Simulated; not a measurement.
GaN (I-4m2), PBE with spin-orbit coupling, rigid bands run with an electronic-structure code: Condition of this run: uniaxial stress along [001] of -20 GPa (compression positive) (the target of the relaxation). band gap 1.23 eV, N_c = 1.33e18 cm⁻³ and N_v = 8.41e19 cm⁻³ at 300 K, conductivity masses along y (a = (0.00, 2.18, 2.47) Å; b = (2.18, 0.00, 2.47) Å; c = (2.18, 2.18, 0.00) Å) of 0.134 mₑ (electrons) and 0.606 mₑ (holes). Take k_BT = 0.02585 eV.

Problem. A film of it is 3 nm thick, with its normal along the direction named. Estimate the confinement energies in an infinite well.

Solution. ħ²π²/(2m t²) = 0.376 eV·nm²/(m/mₑ × t²) gives 312 meV for electrons and 68.9 meV for holes, so the gap would widen to about 1.61 eV. Finite barriers and nonparabolic bands lower this, and with several valleys or bands the heaviest mass along the normal sets the lowest level, not this average.

Problem. Find the intrinsic carrier density and the intrinsic Fermi level.

Solution. n_i = √(N_c N_v) exp(−E_g/2k_BT) = 1.06e19 × exp(−23.79) = 4.9e8 cm⁻³. The level lies (k_BT/2) ln(N_v/N_c) = 54 meV from mid-gap (positive towards the conduction band). Each 0.1 eV added to the gap lowers n_i by a factor of 6.9.

Problem. What thermal injection velocity √(2k_BT/πm) limits a ballistic channel along the direction named?

Solution. 1.47e7 cm/s for electrons and 6.91e6 cm/s for holes, a ratio of √(m_h/m_e) = 2.13, for dilute carriers.

Rigid, parabolic bands with the computed gap; masses take one relaxation time for all states. Geometry: cell and atoms relaxed with PBEsol.
